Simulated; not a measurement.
Nb: tensor shear ε_xy = +1.71 %

Take Nb in the bcc (W type) structure (space group Im-3m, No. 229; a = 3.304 Å; relaxed with 0.1 eV smearing) as the base. Axes: x, y, z lie along the cube axes.

Modification: tensor shear ε_xy = +1.71 % (engineering shear γ = 0.0342), atoms relaxed at fixed cell.

Computed with r2SCAN (PAW; 500 eV plane waves; no spin-orbit coupling). Settings: 28×28×28 k-points, 0.1 eV Fermi–Dirac smearing.

```json
[
 {"quantity": "volume per atom", "base": "18.04 Å³", "changed": "18.04 Å³", "shift": "-0.005 Å³"},
 {"quantity": "energy relative to the base (free energy F)", "base": "0 meV/atom", "changed": "+0.7 meV/atom", "shift": "+0.7 meV/atom"},
 {"quantity": "pressure (mean of the normal stresses, compression positive)", "base": "0.0 GPa", "changed": "0.1 GPa", "shift": "+0.1 GPa"},
 {"quantity": "band gap", "base": "zero", "changed": "zero", "shift": "–"},
 {"quantity": "stress (xx, yy, zz, yz, xz, xy; compression positive)", "base": "–", "changed": "(0.0, 0.0, 0.2, 0.0, 0.0, -0.3) GPa", "shift": "–"}
]
```

The cells carry an imposed strain or load. No phonon test of stability was made. All final runs are without spin polarisation.
